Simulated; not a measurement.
```
CELL_PARAMETERS angstrom
      0.01193     2.84481     2.82335
      2.84481     0.01193     2.82335
      2.85674     2.85674     0.00000
ATOMIC_POSITIONS crystal
  Ga 0.00054 0.00054 0.99946
  As 0.24946 0.24946 0.25054
```

The numbers are results of r2SCAN with spin-orbit coupling, rigid bands (plane waves, PAW), not measurements. Condition of this run: uniaxial stress along [110] of -1 GPa (compression positive) (the target of the relaxation). Geometry: cell and atoms relaxed with r2SCAN, then loaded as said.

Problem. Predict the electron conductivity mass (n e² τ/σ) at 300 K and 1e16 electrons per cm³, along x, y and z.

Solution. 0.056 (x), 0.056 (y), 0.055 (z) mₑ, from the diagonal elements of σ. Under this stress x and y are not principal axes, but for electrons σxy is small.

Problem. Predict the hole conductivity mass (n e² τ/σ) at 300 K and 1e16 holes per cm³, along x, y and z.

Solution. 0.39 (x), 0.39 (y), 0.37 (z) mₑ. These diagonal values hide the main anisotropy: for holes σxy is large and negative, so they are markedly heavier along the stress axis [110] than perpendicular to it in the xy plane.

Problem. And the band gap?

Solution. 0.80 eV at this level; semilocal functionals usually fall short of the measured gap.

Rigid bands, one relaxation time for all states, no polarons.
